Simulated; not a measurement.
Run on a (001) slab of CdI2 (cut from a parent of space group no. 164; 3 atoms in the cell): self-consistent single point.

Computed with PBE (plane waves, PAW).

The change in words: vacuum of 6 angstrom (first run: 12 Å). Reference geometry:
```
CELL_PARAMETERS angstrom
      4.25068     0.00000     0.00000
     -2.12534     3.68119     0.00000
      0.00000     0.00000    15.44430
ATOMIC_POSITIONS crystal
  Cd 0.00000 0.00000 0.50000
  I  0.33333 0.66667 0.61151
  I  0.66667 0.33333 0.38849
```

Reference input (self-consistent single point, DFT, PBE, plane waves, default PAW files): basis.ecutwfc = 420 eV; kpoints.mp_grid.grid = 7 7 1; hamiltonian.xc = pbe; hamiltonian.pseudopotentials = {kind: paw} (the program's default PAW files); scf.occupations.method = gaussian; scf.occupations.width = 0.2 eV; efield.axis = 3; efield.dipole_correction = true. This run's input differs from it in these lines:

Input:
```diff
@@ -4,7 +4,7 @@
     - [-2.125337, 3.681192, 0.000000]
-    - [0.000000, 0.000000, 15.444300]
+    - [0.000000, 0.000000, 9.444295]
   atoms:
-    - { symbol: Cd, position_ang: [0.000000, 0.000000, 7.722196] }
-    - { symbol: I, position_ang: [-0.000002, 2.454129, 9.444298] }
-    - { symbol: I, position_ang: [2.125340, 1.227063, 6.000002] }
+    - { symbol: Cd, position_ang: [0.000000, 0.000000, 4.722195] }
+    - { symbol: I, position_ang: [-0.000002, 2.454129, 6.444296] }
+    - { symbol: I, position_ang: [2.125340, 1.227063, 2.999999] }
 basis:
```

Log, with long lists cut:

```
SCF iter   1: F=—  HF=-23282.019162 eV  |F-HF|=—  |Δ(HF+E_count)|=         —  Δρ=7.72e-4  dr2=6.65e-4  ethr=1.77e-3  p=0.000 e·Å  D=2.67e-5 V/Å  ΔV_dip=-0.00 eV  dr2_dipole=1.02e-8  V_vac-E_F(+/−)=4.68/4.80 eV  ⟨swp⟩=7.1  Hψ=1158  notcnv=0
all-band conjugate gradients solve this SCF's bands
efield: sawtooth ramp at fractional position 0.9500 (placed from the atoms, in the widest stretch of the axis that holds none …
   [... lines left out ...]
WARN: efield: at this solve's end the planar-averaged density reaches 1.78e-2 e/Å³ inside the ramp window [0.8441, 0.1559] (bound 1e-5 e/Å³) …
SCF 1 converged in 8 iterations: F = -23282.019620 eV  dr2 = 5.07e-8
Free energy (F): -23282.019620 eV
Internal energy: -23282.019620 eV  (E = F + TS)
E sigma→0 (E₀):  -23282.019620 eV
Fermi energy:    4.019883 eV
Dipole field:    D = -0.000064 V/Å  (p = -0.000052 e·Å, saw-weighted, corrected)
Work function:   Φ+ = withheld (plateau slope 2.1e0 eV/Å)   Φ− = withheld (plateau slope 1.4e0 eV/Å)
Levels:          The Fermi level and band energies are counted from a zero that moves with the ramp; work functions are not
Vacuum region:   at the solve's end the planar-averaged density reaches 1.78e-2 e/Å³ inside the ramp window [0.8441, 0.1559] (bound 1e-5 e/Å³)
--- Forces (eV/Å), atoms counted from 1 ---
  atom   1  Cd    -0.00000000     0.00000000    -0.00036899
  atom   2  I      0.00000000     0.00000000     0.14335077
  atom   3  I     -0.00000000     0.00000000    -0.14296951
```

The run converged in 8 iterations. Against the reference run the free energy goes up by 1.5 meV/atom, the largest force hardly changes (0.147 to 0.143 eV/Å) and the gap on the mesh goes from 2.568 to 2.578 eV.

The starting cell comes from a database of computed structures (which also holds hypothetical and non-ambient phases and stackings), without a prior relaxation at this level. The slab is cut from that crystal, and its faces are unrelaxed. Its lattice was rescaled in the plane by a random factor within 2.5 % of one. Spin-orbit coupling is off. Spin polarisation is off, though cut faces can carry moments; a gap of a slab can lie between surface states.
